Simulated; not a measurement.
F on the 1x1 (0001) surface of PdCoO2 (cut with top plane Pd), one in a 1x1 cell, energies for each (7.1 Å²). Energies are against ½ F2(g), without zero-point or thermal terms; each row is named by its start.

Host crystal: PdCoO2, a metal or without a clear band gap (PBE).

Computed with PBE (plane waves to 420 eV, PAW).

Slab: 10 atoms counting the F, 12.1 Å thick at the start under the adsorbate; k 12x12x1, smearing 0.1 eV, dipole-corrected; 4 atoms held, the rest relaxed; each run with such symmetry as its start has; no spin (magnetic order not tried), no spin-orbit, no U, no dispersion correction.

A negative adsorption energy means that the adsorbate is more stable on the surface than in its reference. Heights count from the host atoms within 0.3 Å of the top one.

```csv
starting site,E_ads (eV),height (Å),nearest host atom (Å),bonded to,Δ work function (eV),lateral drift (Å)
top Pd,(withheld),1.86,Pd 1.86,Pd,(withheld),0.0
hollow Pd-Pd-Pd over Co at depth 3.0 Å,-1.50,1.55,Pd 2.26,3 Pd,4.40,0.0
hollow Pd-Pd-Pd over O at depth 4.0 Å,-1.49,1.55,Pd 2.26,3 Pd,4.42,0.0
bridge Pd-Pd (span 2.9 Å),-1.66,1.55,Pd 2.11,2 Pd,4.02,0.0
```

Problem. Some entries are withheld; supply them.

Solution. 
- top Pd, E_ads (eV): -2.11
- top Pd, Δ work function (eV): 4.98
